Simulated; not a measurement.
Structures of equal composition on the (111) surface of fcc Pd: a pseudomorphic layer of Cu in the host's stacking; a pseudomorphic layer of Cu in the other hollow. The slabs share one bottom face, and each structure is named by its start. These are constructed structures in small cells; real faces may alloy, dewet or reconstruct in larger ones, and not all known structures of the face are among them. Slabs of six Pd planes, about 11 Å thick without the Cu layer, Fermi-Dirac smearing of 0.1 eV. Bottom of the slabs: a bare face, its two planes held. Relaxed from the named starts with such symmetry as they have, on meshes of like density; energies extrapolated to zero smearing; no spin-orbit coupling, no U. Spin-polarised runs, if any, are marked in brackets, and their order is one that fits the cell; the others ran without spin.

Calculation: PBE (plane waves to 420 eV, PAW).

### Question
Rank these by energy per 1x1 cell (lowest first), as PBE gives it.

### Answer
a pseudomorphic layer of Cu in the host's stacking (0.000 eV), a pseudomorphic layer of Cu in the other hollow (0.021 eV)
